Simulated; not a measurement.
Consider a 32-atom cell of (Mg,Zn,Cd)O started in the rock salt structure, site fractions Mg 0.188, Zn 0.438, Cd 0.375, short-range order -0.09 in the first shell of the mixed sites (0 is random, a negative value favours unlike neighbours), space group P1 at the end. Its start:

```yaml
crystal:
  lattice:
    - [-4.53293, 4.58451, 4.51731]
    - [4.53170, -4.58484, 4.51630]
    - [4.53118, 4.58310, -4.51757]
  atoms:
    - { symbol: Cd, position: [0.00262, 0.24997, 0.75322] }
    - { symbol: Cd, position: [0.00179, 0.50703, 0.50988] }
    - { symbol: Zn, position: [0.01255, 0.76440, 0.26172] }
    - { symbol: Mg, position: [0.27564, 0.01694, 0.74225] }
    - { symbol: Zn, position: [0.02656, 0.00612, 0.02258] }
    - { symbol: Mg, position: [0.24604, 0.25162, 0.48589] }
    - { symbol: Zn, position: [0.26187, 0.55230, 0.27143] }
    - { symbol: Cd, position: [0.50631, 0.75209, 0.75979] }
    - { symbol: Mg, position: [0.25176, 0.76633, 0.01414] }
    - { symbol: Zn, position: [0.50549, 0.02167, 0.50652] }
    - { symbol: Cd, position: [0.50037, 0.24699, 0.24684] }
    - { symbol: Zn, position: [0.76590, 0.50842, 0.80172] }
    - { symbol: Cd, position: [0.49349, 0.49388, 0.00388] }
    - { symbol: Cd, position: [0.75572, 0.75999, 0.51742] }
    - { symbol: Zn, position: [0.76195, 0.99352, 0.25672] }
    - { symbol: Zn, position: [0.78673, 0.24895, 0.02629] }
    - { symbol: O, position: [0.48662, 0.75912, 0.23800] }
    - { symbol: O, position: [0.45282, 0.97554, 0.96854] }
    - { symbol: O, position: [0.49286, 0.26478, 0.71260] }
    - { symbol: O, position: [0.76301, 0.47558, 0.21960] }
    - { symbol: O, position: [0.45169, 0.49521, 0.45433] }
    - { symbol: O, position: [0.76765, 0.76098, 0.02420] }
    - { symbol: O, position: [0.72929, 0.02694, 0.75839] }
    - { symbol: O, position: [0.99176, 0.21638, 0.23867] }
    - { symbol: O, position: [0.73869, 0.21129, 0.47265] }
    - { symbol: O, position: [0.02657, 0.51991, 0.02708] }
    - { symbol: O, position: [0.96728, 0.71905, 0.77112] }
    - { symbol: O, position: [0.24029, 0.99209, 0.24898] }
    - { symbol: O, position: [0.01327, 0.98808, 0.49709] }
    - { symbol: O, position: [0.22738, 0.19497, 0.95943] }
    - { symbol: O, position: [0.24604, 0.48316, 0.73048] }
    - { symbol: O, position: [0.25000, 0.77670, 0.49854] }
```

Computed with PBE (plane waves to 420 eV, PAW). Spin–orbit coupling is left out; PBE gaps are too small against experiment. Its k-point mesh 3×3×3, Fermi–Dirac width 0.01 eV.

Predict the alloy's volume, bond lengths and gap.


```
Property                                                                                                                                                                                                                  Result
----------------------------------------------  --------------------------------------------------------------------------------------------------------------------------------------------------------------------------------
volume per atom                                                                                                                                                                                                         11.60 Å³
Cd–O bonds                                                                                                                                                                          2.340 Å on average, from 2.233 to 2.540 (36)
O–Zn bonds                                                                                                                                                                          2.143 Å on average, from 2.007 to 2.285 (34)
Mg–O bonds                                                                                                                                                                          2.190 Å on average, from 2.073 to 2.386 (17)
check of the structure type                     not passed: over a tenth of the atoms count other neighbours than the ideal type within 1.2 times their shortest bond (scaled by covalent radii), so no mixing enthalpy is given
PBE gap over the mesh and listed points off it                                                                                                                                                                           0.12 eV
```
